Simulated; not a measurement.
# TaC under a change: isotropic strain +5.07 %

The reference is TaC in the rock salt structure (space group Fm-3m, No. 225; a = 4.4628 Å; relaxed with 0.1 eV smearing).

The change: the cell is scaled by 1.0507 in all directions, atoms relaxed at fixed cell.

Method: r2SCAN (PAW; 500 eV plane waves; no spin-orbit coupling), earlier PAW set. Settings: 22×22×22 k-points, 0.1 eV Fermi–Dirac smearing.

```csv
quantity,base,changed,shift
volume per atom,11.11 Å³,12.89 Å³,+1.78 Å³
space group,Fm-3m (No. 225),Fm-3m (No. 225),–
shortest interatomic distance,2.231 Å,2.345 Å,+0.1131 Å
energy relative to the base (free energy F),0 meV/atom,+0.232 eV/atom,+0.232 eV/atom
band gap,zero,zero,–
```

Final structure:

```
TaC
1.0
    0.00000     2.34455     2.34455
    2.34455     0.00000     2.34455
    2.34455     2.34455     0.00000
C Ta
1 1
Direct
  0.00000   0.00000   0.00000
  0.50000   0.50000   0.50000
```

Cost of the whole job for the changed cell (relaxation, final SCF and bands): about 40 core-seconds (a rough figure).

Whether these cells are dynamically stable was not tested. The final runs are not spin-polarised. An odd electron count without spin: TaC.
